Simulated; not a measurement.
Si under load (space group P6_3/mmc), PBEsol with spin-orbit coupling, rigid bands. Condition of this run: uniaxial stress zz = -1 GPa (compression positive) (the target of the relaxation). Band gap 0.30 eV, N_c = 2.82e19 cm⁻³ and N_v = 8.30e18 cm⁻³ at 300 K, conductivity masses along y (a = (3.82, 0.00, 0.00) Å; b = (-1.91, 3.31, 0.00) Å; c = (0.00, 0.00, 6.36) Å) of 0.200 mₑ (electrons) and 0.396 mₑ (holes). Take k_BT = 0.02585 eV.

Task: What thermal injection velocity √(2k_BT/πm) limits a ballistic channel along the direction named?

Result: 1.20e7 cm/s for electrons and 8.55e6 cm/s for holes, a ratio of √(m_h/m_e) = 1.41, for dilute carriers.

Task: What built-in voltage has an abrupt junction with N_A = 1e17 and N_D = 1e18 cm⁻³, all dopants ionised?

Result: V_bi = E_g/e − (k_BT/e) ln(N_c N_v/(N_A N_D)) = 0.30 − 0.02585 × 7.76 = 0.10 V, for the computed gap.

Task: Find the intrinsic carrier density and the intrinsic Fermi level.

Result: n_i = √(N_c N_v) exp(−E_g/2k_BT) = 1.53e19 × exp(−5.80) = 4.6e16 cm⁻³. The level lies (k_BT/2) ln(N_v/N_c) = -16 meV from mid-gap (positive towards the conduction band). Each 0.1 eV added to the gap lowers n_i by a factor of 6.9.

Rigid bands with the computed gap; masses take one relaxation time for all states.
